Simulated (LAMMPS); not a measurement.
Impacts with the tilt varied (azimuth 22°, or 0° at normal incidence); first case: 15 independent impacts of a 750 eV Si atom on a fresh (001) slab of C (diamond structure) at 300 K, 0° from the normal (azimuth 0°), each followed for 6.3 ps in a slab 55 Å deep.

Method: classical MD, pair style tersoff/zbl, file SiC.tersoff.zbl (LAMMPS).

```csv
tilt (°),sputter yield,vacant sites below 4 Å,mean depth of stopped ions,reflected
0,0.2 ± 0.1 atoms/ion,2.5 ± 0.4,8.0 ± 0.5 Å,0 of 15
7,0.2 ± 0.1 atoms/ion,2.5 ± 0.4,7.6 ± 0.6 Å,0 of 12
45,2.1 ± 0.4 atoms/ion,1.8 ± 0.3,4.7 ± 0.6 Å,0 of 13
```

Caution: no electronic stopping, which lengthens ranges.

Caution: depths under zero lie above the old surface, the extra atoms can include the ion, and sites are counted after a short relaxation.

Caution: the (001) face starts bulk-cut, without dimer rows.

The ± values are statistical; the model's systematic error is not in them.
